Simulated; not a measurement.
Consider this model of liquid or glassy (it is in mid-quench) In18Ga18Zn18O70. The frame is taken from the quench, at a set temperature of 1667 K (mean kinetic temperature of the ramp that ends there 1712 K), run with the CHGNet potential and a short-range wall. O atoms were pushed apart under 1.9 Å during the dynamics, to hinder bonds among them. The volume is set by the preparation, not predicted. It is a model cell: composition and starting density were chosen by hand, and all elements were melted together. Formal charges leave 4 electrons over. Levels lie close to the Fermi energy in this frame, and no moments were tried. The stretch lasted under a few ps.

```
CELL_PARAMETERS angstrom
     11.64313     0.00000     0.00000
      0.00000    11.64313     0.00000
      0.00000     0.00000    11.64313
ATOMIC_POSITIONS crystal
  In 0.57545 0.42214 0.32995
  In 0.75894 0.69301 0.02677
  In 0.27810 0.63850 0.00886
  In 0.49634 0.75297 0.80092
  In 0.42269 0.39998 0.57186
  In 0.89688 0.68688 0.70729
  In 0.40585 0.92122 0.05486
  In 0.58752 0.71523 0.46868
  In 0.79015 0.57195 0.25662
  In 0.81111 0.96545 0.11299
  In 0.51143 0.92707 0.31456
  In 0.31979 0.69892 0.56517
  In 0.92014 0.33332 0.76002
  In 0.15879 0.60302 0.78700
  In 0.10933 0.88030 0.14913
  In 0.00577 0.15358 0.23034
  In 0.22292 0.92000 0.81702
  In 0.14551 0.99986 0.40558
  Ga 0.62211 0.37910 0.09673
  Ga 0.84391 0.55439 0.51846
  Ga 0.13257 0.45068 0.59196
  Ga 0.54075 0.15257 0.12815
  Ga 0.05711 0.85227 0.62163
  Ga 0.01597 0.37403 0.40990
  Ga 0.75551 0.31711 0.53373
  Ga 0.93423 0.48501 0.98093
  Ga 0.46281 0.49086 0.89596
  Ga 0.72910 0.86331 0.84633
  Ga 0.10862 0.11195 0.89702
  Ga 0.11910 0.37995 0.13496
  Ga 0.35448 0.95546 0.61241
  Ga 0.24855 0.15157 0.11798
  Ga 0.65270 0.56556 0.74461
  Ga 0.80163 0.87098 0.38404
  Ga 0.50654 0.63153 0.17925
  Ga 0.06118 0.62549 0.40045
  Zn 0.05749 0.65799 0.09379
  Zn 0.55484 0.13074 0.51436
  Zn 0.47910 0.03961 0.77902
  Zn 0.61263 0.31162 0.75985
  Zn 0.98189 0.05373 0.74209
  Zn 0.70630 0.14195 0.82129
  Zn 0.32675 0.18945 0.39243
  Zn 0.21456 0.31381 0.79759
  Zn 0.17750 0.16570 0.61310
  Zn 0.96559 0.80251 0.90531
  Zn 0.82416 0.21068 0.02942
  Zn 0.37579 0.36071 0.11925
  Zn 0.69816 0.96824 0.59240
  Zn 0.70868 0.19396 0.32476
  Zn 0.87706 0.10391 0.47613
  Zn 0.30647 0.76982 0.31706
  Zn 0.28057 0.48395 0.33223
  Zn 0.40182 0.23191 0.89817
  O  0.85243 0.92563 0.51750
  O  0.24831 0.65734 0.39371
  O  0.27398 0.52969 0.65096
  O  0.28975 0.71601 0.81906
  O  0.48948 0.57207 0.75422
  O  0.33199 0.34210 0.41824
  O  0.80838 0.43033 0.63650
  O  0.01470 0.33403 0.25770
  O  0.57048 0.29753 0.60532
  O  0.68129 0.66812 0.18560
  O  0.50560 0.02775 0.63051
  O  0.12054 0.42112 0.77515
  O  0.80837 0.17017 0.72126
  O  0.01186 0.55165 0.66080
  O  0.81794 0.06317 0.95812
  O  0.87596 0.85402 0.76903
  O  0.61865 0.88964 0.46314
  O  0.45604 0.91387 0.87770
  O  0.55288 0.00225 0.12576
  O  0.51568 0.28600 0.18946
  O  0.01810 0.12283 0.39777
  O  0.11437 0.24503 0.07021
  O  0.77743 0.69537 0.42039
  O  0.71020 0.93427 0.27235
  O  0.64990 0.46118 0.84834
  O  0.49036 0.56502 0.53755
  O  0.12219 0.48005 0.43402
  O  0.73042 0.65956 0.63033
  O  0.45127 0.52332 0.27339
  O  0.07079 0.00534 0.60009
  O  0.18835 0.00753 0.05269
  O  0.90904 0.55494 0.12558
  O  0.65743 0.97596 0.75786
  O  0.82026 0.12962 0.22594
  O  0.31615 0.01060 0.45037
  O  0.31391 0.91367 0.22793
  O  0.73057 0.40928 0.20543
  O  0.06866 0.21067 0.76710
  O  0.29356 0.06258 0.72404
  O  0.54730 0.17779 0.82443
  O  0.47533 0.73428 0.33587
  O  0.67119 0.70544 0.85377
  O  0.11543 0.69312 0.24726
  O  0.87675 0.28780 0.41750
  O  0.16528 0.76651 0.00402
  O  0.38549 0.18350 0.04612
  O  0.40227 0.73274 0.08540
  O  0.93426 0.54711 0.40088
  O  0.22698 0.84785 0.60859
  O  0.07500 0.78495 0.76243
  O  0.23856 0.18651 0.90302
  O  0.89006 0.34620 0.94600
  O  0.72724 0.86605 0.00306
  O  0.55117 0.10365 0.34809
  O  0.05161 0.97484 0.87081
  O  0.99126 0.97754 0.20877
  O  0.09448 0.49763 0.02956
  O  0.13951 0.30470 0.53883
  O  0.46392 0.80303 0.61335
  O  0.71519 0.44510 0.43654
  O  0.53125 0.51312 0.04767
  O  0.31099 0.47729 0.95584
  O  0.66268 0.22021 0.05481
  O  0.24831 0.38672 0.20938
  O  0.22638 0.10834 0.26493
  O  0.42189 0.36500 0.80215
  O  0.71252 0.14975 0.50494
  O  0.01695 0.70708 0.53097
  O  0.94063 0.79022 0.05807
  O  0.85674 0.59606 0.88844
```

The numbers are results of PBE, scalar-relativistic without spin-orbit coupling (plane waves to 420 eV, PAW), not measurements. Sampling: the zone centre alone; Fermi-Dirac width 0.1 eV; no spin polarisation. One k-point is coarse where levels lie close to the Fermi energy, as here: forces can move by some tenths of an eV/Å on a denser mesh.

Question: What static pressure (without the ions' kinetic part) does the frame have on this sampling and cutoff?

Answer: 63.6 kbar

Question: Give the DFT forces beside those of the CHGNet potential, and the mean absolute difference of the components.

Answer: 
| atom | Fx | Fy | Fz | Fx CHGNet | Fy CHGNet | Fz CHGNet |
|---|---|---|---|---|---|---|
| In1 | 0.51 | -1.53 | 1.77 | 0.74 | -0.86 | 1.23 |
| In2 | 1.23 | -0.84 | -0.77 | 1.48 | -0.93 | -0.81 |
| In3 | 0.29 | -0.07 | -0.51 | 0.00 | -0.26 | -0.66 |
| In4 | -1.76 | 0.01 | -1.21 | -1.56 | -0.14 | -1.02 |
| In5 | 0.19 | 1.36 | 0.83 | 0.15 | 1.29 | 0.59 |
| In6 | -0.12 | -0.80 | 0.26 | 0.18 | -0.91 | 0.05 |
| In7 | -0.86 | -0.55 | 0.64 | -1.05 | -0.52 | 0.81 |
| In8 | 0.89 | -1.37 | 2.19 | 0.79 | -1.40 | 2.02 |
| In9 | 3.75 | -2.46 | 3.50 | 3.39 | -1.98 | 3.21 |
| In10 | 0.61 | 1.42 | 2.08 | 0.74 | 1.50 | 2.07 |
| In11 | 0.93 | 0.84 | -0.20 | 1.03 | 0.90 | -0.30 |
| In12 | 0.94 | -2.50 | 0.22 | 1.13 | -2.49 | 0.18 |
| In13 | 0.05 | -0.29 | 0.15 | -0.02 | -0.48 | 0.17 |
| In14 | -0.39 | -0.68 | -0.99 | -0.31 | -0.17 | -0.72 |
| In15 | 2.26 | -2.30 | -0.79 | 2.11 | -2.10 | -0.98 |
| In16 | -0.62 | 1.29 | -1.26 | -0.40 | 1.24 | -1.21 |
| In17 | 0.36 | -2.93 | 0.88 | -0.09 | -2.80 | 0.79 |
| In18 | -0.29 | -0.74 | -0.65 | -0.25 | -0.01 | -0.43 |
| Ga19 | 0.81 | -0.51 | -1.42 | 0.64 | -0.58 | -1.43 |
| Ga20 | -3.85 | 0.62 | 1.90 | -3.61 | 0.74 | 1.92 |
| Ga21 | 1.21 | 1.51 | 2.84 | 0.98 | 1.14 | 2.51 |
| Ga22 | -0.11 | -2.08 | -0.70 | -0.02 | -1.69 | -0.82 |
| Ga23 | 0.52 | -1.84 | -2.46 | 0.52 | -1.84 | -1.91 |
| Ga24 | -2.48 | -3.05 | -1.42 | -1.87 | -2.70 | -0.81 |
| Ga25 | -0.73 | -0.58 | -0.80 | -0.60 | -0.60 | -0.81 |
| Ga26 | 0.19 | 2.01 | 1.00 | 0.20 | 2.15 | 0.94 |
| Ga27 | 0.54 | -0.57 | -1.51 | 0.68 | -0.63 | -1.34 |
| Ga28 | 0.15 | 1.69 | -1.21 | -0.18 | 1.72 | -1.22 |
| Ga29 | 0.53 | 2.27 | 3.11 | 0.75 | 2.00 | 3.04 |
| Ga30 | -2.86 | 1.70 | 0.39 | -2.48 | 1.80 | 0.51 |
| Ga31 | 1.42 | 0.28 | -2.77 | 1.37 | 0.25 | -2.20 |
| Ga32 | -1.99 | -1.33 | -1.15 | -1.92 | -1.37 | -1.36 |
| Ga33 | 0.88 | 2.21 | -1.90 | 0.50 | 1.98 | -1.51 |
| Ga34 | -2.43 | -1.44 | -0.07 | -2.02 | -1.31 | -0.36 |
| Ga35 | 0.53 | 2.36 | -0.87 | 0.39 | 2.01 | -0.83 |
| Ga36 | 3.73 | 4.17 | -1.54 | 3.34 | 3.68 | -1.42 |
| Zn37 | -1.45 | -0.57 | 1.03 | -1.11 | -0.46 | 0.75 |
| Zn38 | -1.79 | 0.29 | 0.24 | -1.61 | 0.21 | 0.22 |
| Zn39 | 0.50 | 0.23 | 1.91 | 0.52 | 0.30 | 1.64 |
| Zn40 | -0.91 | 2.28 | 0.58 | -0.74 | 2.09 | 0.86 |
| Zn41 | -2.49 | 0.27 | -1.61 | -2.45 | 0.51 | -1.24 |
| Zn42 | -1.46 | -3.03 | 3.35 | -2.29 | -2.99 | 4.05 |
| Zn43 | -0.24 | -2.04 | -0.98 | -0.30 | -1.92 | -0.98 |
| Zn44 | 2.95 | -2.28 | 1.84 | 3.12 | -2.64 | 1.87 |
| Zn45 | -0.44 | -0.77 | 0.84 | -0.39 | -0.69 | 0.66 |
| Zn46 | 1.22 | 1.06 | -0.83 | 1.14 | 0.95 | -0.94 |
| Zn47 | 0.45 | 0.07 | 0.08 | 0.41 | -0.04 | 0.12 |
| Zn48 | 0.63 | 0.51 | -0.54 | 0.58 | 0.19 | -0.62 |
| Zn49 | -0.49 | -0.41 | 0.57 | -0.46 | -0.33 | 0.57 |
| Zn50 | 0.06 | -0.95 | -0.21 | 0.02 | -1.36 | -0.12 |
| Zn51 | 0.24 | -0.26 | 0.02 | -0.05 | -0.07 | 0.16 |
| Zn52 | 0.48 | 2.59 | -2.66 | 0.72 | 3.02 | -3.05 |
| Zn53 | 0.46 | 1.09 | 1.35 | 0.43 | 0.87 | 1.28 |
| Zn54 | 0.61 | 0.28 | -1.69 | 0.61 | 0.32 | -1.68 |
| O55 | 0.64 | 1.30 | 0.63 | 0.44 | 1.38 | 0.51 |
| O56 | -0.38 | -2.77 | 3.46 | -0.34 | -3.12 | 3.81 |
| O57 | -0.96 | 0.00 | -1.68 | -1.03 | 0.12 | -1.63 |
| O58 | 1.42 | 0.84 | 0.66 | 1.58 | 0.64 | 0.47 |
| O59 | -0.17 | 1.89 | 1.12 | -0.07 | 2.09 | 1.00 |
| O60 | 1.72 | 0.97 | 1.30 | 1.94 | 1.14 | 1.14 |
| O61 | 0.83 | -0.54 | 0.56 | 0.70 | -0.15 | 0.23 |
| O62 | 0.99 | 0.76 | -1.32 | 1.02 | 0.77 | -1.44 |
| O63 | 0.10 | 0.17 | -1.75 | 0.35 | 0.24 | -2.05 |
| O64 | -4.42 | 2.00 | -2.06 | -4.35 | 1.99 | -1.78 |
| O65 | -1.25 | 0.13 | -3.85 | -1.35 | -0.02 | -3.75 |
| O66 | -2.74 | 2.91 | -0.60 | -3.05 | 2.94 | -0.93 |
| O67 | 4.71 | 1.98 | -2.50 | 5.72 | 2.26 | -3.30 |
| O68 | -0.60 | -0.82 | 0.25 | -0.08 | -0.89 | 0.23 |
| O69 | 0.68 | 0.73 | -0.27 | 0.57 | 0.73 | -0.12 |
| O70 | -1.43 | 0.07 | 0.47 | -1.37 | 0.29 | 0.58 |
| O71 | 0.62 | -0.06 | 0.25 | 0.47 | -0.02 | 0.06 |
| O72 | -1.14 | -0.91 | 1.06 | -0.99 | -1.08 | 1.16 |
| O73 | -1.06 | -1.59 | 0.07 | -1.36 | -1.69 | 0.14 |
| O74 | -1.32 | 4.24 | 2.10 | -1.18 | 4.14 | 1.92 |
| O75 | 0.79 | -0.66 | 2.03 | 1.32 | -0.86 | 1.80 |
| O76 | -0.32 | -3.62 | -0.49 | -0.25 | -3.38 | -0.26 |
| O77 | -0.67 | 0.43 | -1.50 | -0.62 | 0.32 | -1.21 |
| O78 | 1.71 | -1.11 | -0.99 | 1.47 | -1.52 | -0.53 |
| O79 | 0.09 | -3.88 | 1.61 | -0.01 | -3.50 | 1.26 |
| O80 | 0.04 | 0.47 | -1.18 | -0.32 | 0.45 | -1.15 |
| O81 | 2.42 | 1.34 | -0.30 | 1.97 | 1.47 | -0.13 |
| O82 | 0.31 | -1.50 | 0.55 | 0.42 | -1.58 | 0.26 |
| O83 | -1.38 | -0.58 | -0.32 | -1.09 | -0.68 | -0.24 |
| O84 | -0.56 | 1.62 | 0.50 | -0.24 | 1.51 | 0.33 |
| O85 | 1.43 | 1.34 | -1.41 | 1.50 | 1.25 | -1.55 |
| O86 | -0.79 | 0.81 | -0.32 | -0.57 | 0.68 | -0.48 |
| O87 | 1.42 | -1.30 | 0.55 | 1.52 | -1.56 | 0.68 |
| O88 | 0.51 | 0.65 | -1.41 | 0.46 | 0.84 | -1.43 |
| O89 | 1.00 | 0.95 | 1.66 | 0.67 | 0.82 | 1.63 |
| O90 | 1.11 | -1.48 | -0.01 | 1.16 | -1.84 | 0.22 |
| O91 | -1.19 | -0.11 | 0.06 | -1.25 | -0.13 | 0.28 |
| O92 | -1.66 | -1.38 | -0.61 | -1.55 | -1.46 | -0.76 |
| O93 | -0.57 | -0.14 | -0.91 | -0.69 | -0.44 | -1.16 |
| O94 | -0.05 | 0.01 | 1.65 | -0.08 | 0.08 | 1.77 |
| O95 | 0.16 | 1.32 | -2.00 | 0.01 | 1.33 | -1.96 |
| O96 | -1.10 | 0.82 | -0.24 | -1.00 | 1.01 | -0.23 |
| O97 | -1.25 | 0.43 | -0.13 | -1.24 | 0.63 | -0.06 |
| O98 | -0.32 | 0.28 | 2.37 | -0.83 | -0.04 | 2.61 |
| O99 | -1.08 | 0.80 | 0.52 | -1.29 | 0.75 | 0.76 |
| O100 | 1.52 | -0.30 | 2.65 | 1.56 | -0.22 | 2.83 |
| O101 | 2.13 | -0.63 | 0.93 | 2.25 | -0.20 | 0.94 |
| O102 | -1.96 | -2.92 | -3.05 | -1.80 | -2.84 | -2.67 |
| O103 | 0.49 | -0.10 | 0.02 | 0.51 | 0.26 | 0.14 |
| O104 | 0.10 | -1.66 | 1.05 | 0.05 | -1.46 | 0.78 |
| O105 | 1.36 | 1.01 | -0.87 | 1.03 | 0.75 | -1.16 |
| O106 | -0.46 | -2.05 | -0.95 | -0.28 | -2.00 | -1.04 |
| O107 | -1.43 | -1.44 | -0.74 | -1.43 | -1.62 | -0.93 |
| O108 | -0.86 | 1.09 | -0.40 | -1.10 | 1.26 | -0.33 |
| O109 | -0.42 | -0.57 | -0.25 | -0.29 | -0.61 | -0.61 |
| O110 | -2.31 | 0.57 | 0.56 | -2.06 | 0.22 | 0.53 |
| O111 | -0.26 | 0.40 | -0.65 | -0.43 | 0.24 | -0.57 |
| O112 | -0.84 | -1.50 | 0.23 | -1.37 | -1.28 | 0.35 |
| O113 | -1.12 | -0.27 | 0.90 | -1.21 | -0.29 | 0.82 |
| O114 | -0.04 | 1.09 | 0.35 | -0.25 | 0.89 | 0.59 |
| O115 | 0.45 | -0.89 | 0.39 | 0.35 | -0.60 | 0.70 |
| O116 | 0.75 | -0.15 | 0.85 | 0.87 | -0.24 | 0.69 |
| O117 | -0.22 | 2.07 | -1.13 | -0.24 | 1.87 | -0.94 |
| O118 | 1.58 | 0.25 | 0.22 | 1.31 | 0.17 | 0.14 |
| O119 | -0.04 | 1.93 | 1.15 | -0.28 | 1.87 | 1.37 |
| O120 | -0.49 | -0.84 | -0.62 | -0.56 | -0.87 | -0.68 |
| O121 | 2.68 | 0.89 | -0.40 | 2.76 | 0.96 | -0.59 |
| O122 | 0.16 | 3.15 | 0.46 | 0.06 | 2.94 | 0.31 |
| O123 | -0.64 | -0.06 | 1.01 | -0.63 | -0.14 | 1.08 |
| O124 | 1.23 | 0.46 | -0.12 | 1.24 | 0.52 | 0.11 |
(forces in eV/Å)
Mean absolute difference 0.177 eV/Å against an r.m.s. DFT component of 1.44 eV/Å.
